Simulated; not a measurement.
Data:

```yaml
crystal:
  lattice:
    - [-2.75683, 2.67654, 5.22259]
    - [2.75683, -2.67654, 5.22259]
    - [2.75683, 2.67654, -5.22259]
  atoms:
    - { symbol: Zn, position: [0.00066, 0.00066, 0.00000] }
    - { symbol: Zn, position: [0.74934, 0.24934, 0.50000] }
    - { symbol: Si, position: [0.49956, 0.49956, 0.00000] }
    - { symbol: Si, position: [0.25044, 0.75044, 0.50000] }
    - { symbol: P, position: [0.87500, 0.85795, 0.48295] }
    - { symbol: P, position: [0.13960, 0.62500, 0.01460] }
    - { symbol: P, position: [0.37500, 0.39205, 0.51705] }
    - { symbol: P, position: [0.61040, 0.12500, 0.98540] }
```

No spin polarisation.

The values are results of PBEsol (plane waves to 420 eV, PAW, spin-orbit coupling left out), not measurements. Γ-centred 9×9×9 mesh, Fermi–Dirac width 0.05 eV.

Problem. Predict the valence-band top at Γ, space group, gap character and pressure.

Solution. Valence-band top at Γ (three highest levels, from the VBM): 0.00, -0.10, -0.28 eV
Space group: I2_12_12_1 (No. 24)
Gap character: direct at Γ
Pressure (mean of the normal stresses, compression positive): -25.7 kbar

The cells carry an imposed strain or load. No phonon test of stability was made. The cell was made from ZnSiP2 in the chalcopyrite structure (space group I-42d, No. 122) by this change: uniaxial strain ε_xx = +3.00 %.

The program is a code for electronic structure.
